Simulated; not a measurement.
## What uniaxial strain ε_zz = +1.80 % does to CsPbBr3

Consider CsPbBr3 in the cubic perovskite structure (space group Pm-3m, No. 221; a = 6.0028 Å). Axes: x, y, z lie along the cube axes.

It is then changed as follows: uniaxial strain ε_zz = +1.80 %, all other strain components held at zero, atoms relaxed at fixed cell.

Method: PBE, without spin-orbit coupling. k-mesh 6×6×6 (Γ-centred); smearing 0.05 eV (Fermi–Dirac).

| quantity | base | changed | shift |
|---|---|---|---|
| space group | Pm-3m (No. 221) | P4/mmm (No. 123) | – |
| shortest interatomic distance | 3.001 Å | 3.001 Å | 0.000 Å |
| energy relative to the base (free energy F) | 0 meV/atom | +1.7 meV/atom | +1.7 meV/atom |
| pressure (mean of the normal stresses, compression positive) | 0.00 GPa | -0.30 GPa | -0.30 GPa |
| band gap | 1.78 eV | 1.77 eV | -0.01 eV |
| gap character | – | direct at A | – |
| electron mass | – | 0.097 mₑ along z, 0.84 mₑ across (at R) | – |
| stress (xx, yy, zz, yz, xz, xy; compression positive) | – | (-0.11, -0.11, -0.68, 0.00, 0.00, 0.00) GPa | – |

Final structure:

```
CsPbBr3
1.0
    6.00278     0.00000     0.00000
    0.00000     6.00278     0.00000
    0.00000     0.00000     6.11083
Cs Pb Br
1 1 3
Direct
  0.00000   0.00000   0.00000
  0.50000   0.50000   0.50000
  0.50000   0.00000   0.50000
  0.00000   0.50000   0.50000
  0.50000   0.50000   0.00000
```

Cost of the whole job for the changed cell (relaxation, final SCF and bands): roughly 40 core-seconds.

With Pb present, leaving out spin-orbit coupling can change the band edges. Effective masses come from finite differences of ±0.01 Å⁻¹. No phonon test of stability was made. Many cubic perovskites are stable only at high temperature; tilts and polar distortions were not tested. This is not the structure that CsPbBr3 has at room temperature and ambient pressure. k-point labels follow each cell's own Brillouin zone.
